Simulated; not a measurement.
# Y: response to strain

The parent structure is Y in the hcp (Mg type) structure (space group P6_3/mmc, No. 194; a = 3.5943 Å, c = 5.6099 Å; relaxed with 0.1 eV smearing). Axes: x lies along a and z along c of the hexagonal cell.

Strains are applied to the cell and any free atomic positions relax.

Level of theory: Kohn–Sham DFT with the PBEsol functional, run with PAW and 420 eV plane waves, no spin-orbit coupling.

Candidates:
(a) uniaxial strain ε_xx = +0.50 %
(b) uniaxial strain ε_xx = +2.00 %
(c) uniaxial strain ε_xx = +3.00 %
(d) uniaxial strain ε_xx = +2.50 %

Notes on the quantities. energy relative to the base: free energy F.

Q: Order them by energy relative to the base, highest first.

A: (c) uniaxial strain ε_xx = +3.00 % (+6.5 meV/atom), (d) uniaxial strain ε_xx = +2.50 % (+4.6 meV/atom), (b) uniaxial strain ε_xx = +2.00 % (+2.9 meV/atom), (a) uniaxial strain ε_xx = +0.50 % (+0.2 meV/atom)

No phonon test of stability was made. The final runs are not spin-polarised.
